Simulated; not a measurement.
Starting structure for Ge on a Hf site (surface) in a 2x1 cell of the 1x1 (100) surface of monoclinic HfO2 (cut with top plane 2 O).

Host crystal: monoclinic HfO2, with a band gap (PBE, scalar-relativistic without spin-orbit coupling).

```xyz
48
Lattice="10.4240 0.0000 0.0000 0.0000 5.3525 0.0000 0.0000 0.0000 28.5000" Properties=species:S:1:pos:R:3 pbc="T T T"
O      0.9709     4.6213     9.5845
O      6.1829     4.6213     9.5845
O      1.6351     1.9450     9.5845
O      6.8471     1.9450     9.5845
Hf     0.3801     0.8579    10.6268
Hf     5.5921     0.8579    10.6268
Hf     2.2259     3.5341    10.6268
Hf     7.4380     3.5341    10.6268
O      3.8514     4.8211    11.3841
O      9.0634     4.8211    11.3841
O      3.9666     2.1448    11.3841
O      9.1786     2.1448    11.3841
O      1.2676     2.3508    12.0762
O      6.4796     2.3508    12.0762
O      1.3384     5.0271    12.0762
O      6.5504     5.0271    12.0762
Hf     2.8852     0.9369    12.8417
Hf     8.0972     0.9369    12.8417
Hf     4.9328     3.6131    12.8417
Hf    10.1448     3.6131    12.8417
O      3.4765     2.6859    13.8904
O      8.6885     2.6859    13.8904
O      4.3415     0.0097    13.8904
O      9.5535     0.0097    13.8904
O      0.8705     3.6102    14.6096
O      6.0825     3.6102    14.6096
O      1.7355     0.9340    14.6096
O      6.9475     0.9340    14.6096
Hf     0.2792     0.0068    15.6583
Hf     5.4912     0.0068    15.6583
Hf     2.3268     2.6831    15.6583
Hf     7.5388     2.6831    15.6583
O      3.8736     3.9453    16.4238
O      9.0856     3.9453    16.4238
O      3.9444     1.2691    16.4238
O      9.1564     1.2691    16.4238
O      1.2454     1.4751    17.1159
O      6.4574     1.4751    17.1159
O      1.3606     4.1513    17.1159
O      6.5726     4.1513    17.1159
Ge     2.9861     0.0858    17.8732
Hf     8.1981     0.0858    17.8732
Hf     4.8320     2.7620    17.8732
Hf    10.0440     2.7620    17.8732
O      3.5769     1.6749    18.9155
O      8.7889     1.6749    18.9155
O      4.2411     4.3511    18.9155
O      9.4531     4.3511    18.9155
```

Level of theory: PBE (plane waves to 420 eV, PAW).

Model: 48-atom slab, 9.3 Å thick at the start (thin: gaps and levels are the slab's own), 2x4x1 mesh, Fermi-Dirac 0.01 eV, dipole correction, 4 atoms held, the rest relaxed; no symmetry held; no spin, no spin-orbit, no U. Held atoms (counted from 1): 1, 2, 3, 4.

Problem. Which atoms move most when this structure relaxes, how far, and what energy is gained?

Solution. the energy falls by 1.29 eV. Moves over a fifth of the largest (Å, atoms counted from 1):

```csv
atom,Δx,Δy,Δz
O39,0.27,0.38,0.06
O33,0.18,-0.32,-0.15
O37,-0.19,0.32,-0.14
O35,-0.13,-0.25,0.09
O45,-0.28,-0.06,-0.03
O46,-0.19,0.00,0.04
Hf44,-0.13,-0.03,0.12
O47,-0.14,-0.02,-0.12
Hf43,-0.10,-0.11,-0.02
O25,0.04,0.13,0.05
Hf29,0.02,0.13,0.04
O36,-0.11,-0.05,0.06
O38,-0.11,-0.04,0.00
O27,-0.05,0.08,-0.05
Ge41,0.04,0.02,0.09
```

Path of the relaxation:

| step | E − E_final (eV) | largest force component (eV/Å) |
|---|---|---|
| 1 | 1.286 | 1.921 |
| 2 | 0.854 | 1.074 |
| 4 | 0.190 | 0.497 |
| 5 | 0.105 | 0.739 |
| 6 | 0.053 | 0.460 |
| 7 | 0.005 | 0.152 |
| 9 | 0.000 | 0.016 |
| 10 | 0.000 | 0.016 |
